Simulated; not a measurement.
The parent structure is a 12-atom supercell of Ag in the fcc (Cu type) structure (space group Fm-3m, No. 225; a = 4.105 Å) at its relaxed geometry.

All numbers come from r2SCAN/PAW, scalar-relativistic without spin-orbit coupling.

One neutral defect a cell, atoms relaxed at fixed cell.

One change was made to it. Results:

```json
[
 {"quantity": "largest displacement of a host atom from its site in the perfect cell", "base": "–", "after": "0.02 Å"},
 {"quantity": "pressure", "base": "0.0 GPa", "after": "0.1 GPa"}
]
```

### Question
Which change produced these results?
(A) Ag vacancy
(B) H interstitial (started 2.05 Å from the nearest host atom)
(C) Au on a Ag site

### Answer
C, Au on a Ag site. For comparison, the pressure in the other runs: Ag vacancy gives -2.4 GPa; H interstitial (started 2.05 Å from the nearest host atom) gives 1.5 GPa.

The cell is small, so the values are those of an ordered compound at a high defect concentration; dilute-limit values will differ. The final runs are not spin-polarised.
